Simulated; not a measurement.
Take SnS in the GeS type structure (space group Pnma, No. 62; a = 11.184 Å, b = 3.957 Å, c = 4.441 Å; layered, stacked along the Cartesian x axis) as the base.

Structures relaxed with r2SCAN+rVV10, PAW, 500 eV (no spin-orbit coupling).

Base:

Simulated powder pattern, Cu Kα1, λ = 1.54056 Å (kinematic, ideal powder, no thermal factors, no anomalous dispersion; the 8 strongest lines at most, above 2 %, up to 2θ = 90°):

```csv
2θ (°),I/Imax (%),hkl
25.59,81,(201)
27.59,72,(210)
30.22,61,(011)
31.29,100,(111)
31.98,70,(400)
38.86,44,(311)
44.58,40,(411)
47.62,50,(302)
```

After one change:

Simulated powder pattern, Cu Kα1, λ = 1.54056 Å (kinematic, ideal powder, no thermal factors, no anomalous dispersion; the 8 strongest lines at most, above 2 %, up to 2θ = 90°):

```csv
2θ (°),I/Imax (%)
24.91,50
29.55,51
34.64,49
34.79,100
42.90,65
47.77,21
48.92,19
60.34,19
```

Name the change that was made.
(A) pressure 4.5 GPa
(B) pressure 0.9 GPa
(C) pressure 9 GPa
(D) pressure 22.5 GPa

D, pressure 22.5 GPa. Its volume per atom is 18.31 Å³ against 24.57 Å³, and its space group is Pnma (No. 62).

A case with no gap was solved on a k-mesh chosen for an insulator, which is coarse for it. Load acts through the strain it causes; cell and atoms are relaxed under it. No phonon test of stability was made. No other phases were tried under pressure. The final runs are not spin-polarised. Along this pressure series the structure jumps between pressure 15 GPa and pressure 22.5 GPa; cells beyond that are another form of it.
